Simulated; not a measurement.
Base system: K in the bcc (W type) structure (space group Im-3m, No. 229; relaxed with 0.1 eV smearing).

```yaml
crystal:
  lattice:
    - [-2.64404, 2.64404, 2.64404]
    - [2.64404, -2.64404, 2.64404]
    - [2.64404, 2.64404, -2.64404]
  atoms:
    - { symbol: K, position: [0.00000, 0.00000, 0.00000] }
```

Cartesian axes are those of the cell as printed.

All numbers come from DFT with PBE, PAW potentials and a 420 eV plane-wave cutoff, scalar-relativistic without spin-orbit coupling.

Now apply this change: the cell is compressed by 2.62 % along z with no lateral relaxation; the atoms relax in the strained cell.

Task: How does this affect the stress and energy relative to the base?

Result: The stress (xx, yy, zz, yz, xz, xy; compression positive) comes out as (0.1, 0.1, 0.1, 0.0, 0.0, 0.0) GPa; the energy grows by 0.7 meV/atom.

No phonon test of stability was made.
